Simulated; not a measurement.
Base system: NbN in the rock salt structure (space group Fm-3m, No. 225).

```xyz
2
Lattice="0.0000 2.1900 2.1900 2.1900 0.0000 2.1900 2.1900 2.1900 0.0000" Properties=species:S:1:pos:R:3 pbc="T T T"
N      0.0000     0.0000     0.0000
Nb     2.1900     2.1900     2.1900
```

The other end (x = 1) is VN in the rock salt structure (space group Fm-3m, No. 225): 8.45 Å³/atom, gap zero.

All numbers come from PBEsol (PAW, no SOC).

For the base:

```
Property                         Value
-----------------------------  -------
Shortest interatomic distance  2.190 Å
```

It is then changed as follows: a fraction x = 0.667 of the Nb sites is given to V, ordered in a cell of 6 atoms (starting symmetry I4/mmm) and fully relaxed.

Tabulated Pauling electronegativity and covalent radius: Nb 1.60, 1.64 Å; V 1.63, 1.53 Å.

Starting cell:

```xyz
6
Lattice="0.0000 -2.0903 -2.0903 0.0000 -2.0903 2.0903 -6.2708 2.0903 0.0000" Properties=species:S:1:pos:R:3 pbc="T T T"
N      0.0000     0.0000     0.0000
N     -4.1805     0.0000     0.0000
N     -2.0903    -2.0903     0.0000
V     -4.1805    -2.0903     0.0000
Nb    -2.0903     0.0000     0.0000
V      0.0000    -2.0903     0.0000
```

### Question
Predict the new mixing energy, shortest interatomic distance and deviation of the volume from the linear.

### Answer
The mixing energy is +0.04 eV/atom (to 0.01 eV only: unlike meshes or grids); the shortest interatomic distance falls by 0.222 Å to 1.968 Å; the deviation of the volume from the linear (Vegard-type) interpolation comes out as +1.4 %.

These are small ordered cells, not random alloys; other orderings at the same x differ. Stability against distortions was not tested. Seeded moments were not kept for x(V) = 0.667, 6 atoms, I4/mmm and Nb → V. The final runs are not spin-polarised.
